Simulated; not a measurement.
CsCl-type PdIn was calculated with PBE (plane waves, PAW).

Run with plane-wave cutoff 500 eV, 16×12×1 k mesh (along the axes of the cell as run), Fermi–Dirac smearing 0.1 eV, scalar-relativistic PAW data made under PBE.

**Question.** Give the computed surface energy of the (110) face and work function of the (110) face.

**Answer.** 
- surface energy of the (110) face = 0.73 J/m²
- work function of the (110) face = 4.48 eV

The slab of 12 atoms is relaxed and unreconstructed.

Spin–orbit coupling is not included.

Static lattice: no zero-point or thermal effects.
